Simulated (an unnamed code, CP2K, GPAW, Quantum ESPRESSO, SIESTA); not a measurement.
**Na₃Ga (Pm-3m, 4 atoms in the cell) computed with different codes at matched settings**

Self-consistent single point.

```
Na3Ga
1.0
    4.94161     0.00000     0.00000
    0.00000     4.94161     0.00000
    0.00000     0.00000     4.94161
Na Ga
3 1
Direct
  0.50000   0.00000   0.50000
  0.00000   0.50000   0.50000
  0.50000   0.50000   0.00000
  0.00000   0.00000   0.00000
```

Shared settings, as the unnamed code writes them: kpoints.mp_grid.grid = 9 9 9; scf.occupations.method = fermi_dirac; scf.occupations.width = 0.136 eV. Potentials and cutoffs stand in the table.

```
code                                                                                                                                      model  pressure (GPa)       cutoff
----------------  -----------------------------------------------------------------------------------------------------------------------------  --------------  -----------
SIESTA            GGA PBEsol, numerical atomic orbitals DZP, PseudoDojo PBEsol standard norm-conserving potentials (rewritten from UPF to PSML)           -1.09  grid 350 Ry
Quantum ESPRESSO                                                                           PBEsol, SSSP 1.1.2 efficiency (PBE) pseudopotentials           -1.25        70 Ry
CP2K                                                                 PBEsol, GPW, DZVP-MOLOPT-SR-GTH basis, GTH-PBE potentials (GTH_POTENTIALS)           -0.81  grid 950 Ry
GPAW                                                                                      PBEsol, GPAW PAW datasets PBEsol (made by gpaw-setup)           -1.20       800 eV
unnamed                                                                                                         PBEsol, PAW files made with PBE           -1.22       420 eV
```

The spread over the programs that give each value: pressure within 0.44 GPa.

SIESTA and CP2K use small atom-centred bases, whose incompleteness enters pressures, forces and empty levels differently from a plane-wave cutoff. The unnamed code's pressure is given at a fixed set of plane waves, as the other plane-wave codes print theirs.

The starting cell comes from a database of computed structures (which also holds hypothetical and non-ambient phases and stackings), without a prior relaxation at this level. Its lattice was rescaled by a random factor within 2.5 % of one.

Left out of this page: Elk and FLEUR (not drawn, or without a comparable value).

Keys are those of the unnamed code.
